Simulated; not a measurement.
Effect of two layers a cell, second shifted by a/√3 one way, start P-6m2 on WSe2

Take WSe₂ in the 2H-MoS2 type structure (space group P6_3/mmc, No. 194; a = 3.2790 Å, c = 12.7858 Å; layered, stacked along the Cartesian z axis) as the base.

Modification: the layers are restacked, all in the same orientation, where 2H turns every second one by half a turn (two layers a cell, second shifted by a/√3 one way, start P-6m2; a/√3 is a third of the long diagonal of a hexagonal layer's cell, and shifts in brackets are in units of the in-plane vectors) and relaxed.

Calculations: PBE-D3(BJ), PAW, 420 eV (no SOC), earlier PAW set. Settings: 12×12×3 k-points, 0.05 eV Fermi–Dirac smearing.

The density falls by 0.015 g/cm³ (9.53 g/cm³ → 9.52 g/cm³) and the shortest interatomic distance is still 253.4 pm. The energy grows by 2 meV/atom and the band gap goes up by 0.04 eV (0.87 eV → 0.91 eV). The gap character (in this cell's own zone, which can be folded) is indirect, Γ → K–Γ (47 % along).

Spin-orbit coupling, missing from the scalar runs, can matter with W. Stability against distortions was not tested. Labels are those of the standard path for the cell's own space group.
